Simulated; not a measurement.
## Point defect O vacancy (broken-bond start) in metastable alpha Ga2O3

Method: PBE, PAW (plane waves to 420 eV). A 2×2×1 supercell of 120 sites was used; the energies come from a 2×2×2 Γ-centred sampling of its zone. Sites at the start: the O site; a neighbour pushed 0.95 Å away from the vacancy. Charged cells carry a point-charge image correction with potential alignment at far atoms. Dielectric constants: PBE linear response of the host. Host gap at this level: 2.40 eV. A cell of this size leaves errors of a few tenths of an eV. Levels are measured in PBE's own, too narrow, gap. Spin–orbit coupling is left out. Each state is the lowest found from its start.

Formation energies E_f are given with the Fermi level at the valence-band maximum. Chemical conditions: Ga-rich (Δμ(O) = -2.99 eV; only phases computed here count, gases as isolated molecules at 0 K); O-rich (Δμ(O) = 0.00 eV; only phases computed here count, gases as isolated molecules at 0 K). Reference phases: O: O2 molecule in a box.

| charge | moment (μB) | point group | largest move off a lattice site (Å) | image correction with alignment (eV) | E_f, Ga-rich (eV) | E_f, O-rich (eV) |
|---|---|---|---|---|---|---|
| +2 | not spin-polarised | C2 | 0.32 | 0.29 | -2.79 | 0.20 |
| +1* | fractional | – | 0.15 | – | – | – |
| 0 | not spin-polarised | C2 | 0.31 | 0.00 | 1.51 | 4.49 |

* At this level the carrier isn't localised at the defect: at charge +1 electrons occupy the conduction band. Such a state is shallow or no state of the defect, and this cell gives it no level.

Point groups are those of the whole cell at tolerances of 0.03 and 0.1 Å ("near" where only the looser one holds); none is given for unsettled states.

Flagged in the runs: a host whose relaxation on this sampling wasn't shown to rest.
